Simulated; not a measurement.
## SnTe: isotropic strain −3.00 %

Base system: SnTe in the rock salt structure (space group Fm-3m, No. 225; a = 6.3697 Å).

It is then changed as follows: every lattice vector is shortened by 3.00 %, atoms relaxed at fixed cell.

Calculations: DFT with r2SCAN, PAW potentials and a 500 eV plane-wave cutoff, no spin-orbit coupling. k-mesh 13×13×13 (Γ-centred); smearing 0.05 eV (Fermi–Dirac).

- Energy relative to the base (free energy F): +40 meV/atom
- Pressure: 49.1 kbar (base 0.0 kbar)
- Band gap: at most 0.07 eV, and possibly closed (base 0.13 eV). In the changed cell the valence band rises away from L, at k-points that the search for the band edges did not sample, and the Fermi level lies in a band.

Spin-orbit coupling, missing from the scalar runs, can matter with Te. No phonon test of stability was made. SnTe is a narrow-gap semiconductor in reality too, and gaps this small depend strongly on the functional and on spin-orbit coupling.
